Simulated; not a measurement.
```yaml
crystal:
  lattice:
    - [4.42679, 0.00000, 0.00000]
    - [-2.21340, 3.83371, 0.00000]
    - [0.00000, 0.00000, 32.25741]
  atoms:
    - { symbol: Cd, position: [0.00000, 0.00000, 0.99935] }
    - { symbol: Se, position: [0.00000, 0.00000, 0.08269] }
    - { symbol: Cd, position: [0.33333, 0.66667, 0.10944] }
    - { symbol: Se, position: [0.33333, 0.66667, 0.19271] }
    - { symbol: Cd, position: [0.66667, 0.33333, 0.21940] }
    - { symbol: Se, position: [0.66667, 0.33333, 0.30271] }
    - { symbol: Cd, position: [0.00000, 0.00000, 0.32926] }
    - { symbol: Se, position: [0.00000, 0.00000, 0.41263] }
    - { symbol: Hg, position: [0.33333, 0.66667, 0.44043] }
    - { symbol: Se, position: [0.33333, 0.66667, 0.52439] }
    - { symbol: Hg, position: [0.66667, 0.33333, 0.55235] }
    - { symbol: Se, position: [0.66667, 0.33333, 0.63636] }
    - { symbol: Hg, position: [0.00000, 0.00000, 0.66445] }
    - { symbol: Se, position: [0.00000, 0.00000, 0.74839] }
    - { symbol: Hg, position: [0.33333, 0.66667, 0.77654] }
    - { symbol: Se, position: [0.33333, 0.66667, 0.86042] }
    - { symbol: Hg, position: [0.66667, 0.33333, 0.88867] }
    - { symbol: Se, position: [0.66667, 0.33333, 0.97268] }
```

These are PBE (plane waves to 420 eV, PAW) values and carry that method's errors. Scalar-relativistic, without spin–orbit coupling; with elements this heavy it can move edges by tenths of an eV. Its k-point mesh 9×9×1, Fermi–Dirac width 0.01 eV.

This cell holds two materials in layers. Name them, and give its gap.

A (111) superlattice of 4 double layers of CdSe and 5 of HgSe (both in the zinc blende type), in-plane lattice that of HgSe; the cell holds Cd4Se9Hg5 (CdSe held in this type, which need not be the stable form).
| Item | Value |
|---|---|
| strain of bulk CdSe held on this lattice, in plane and along the normal | +1.04 %, then -0.85 % |
| PBE gap of the superlattice over the mesh and listed points off it | under 0.05 eV |
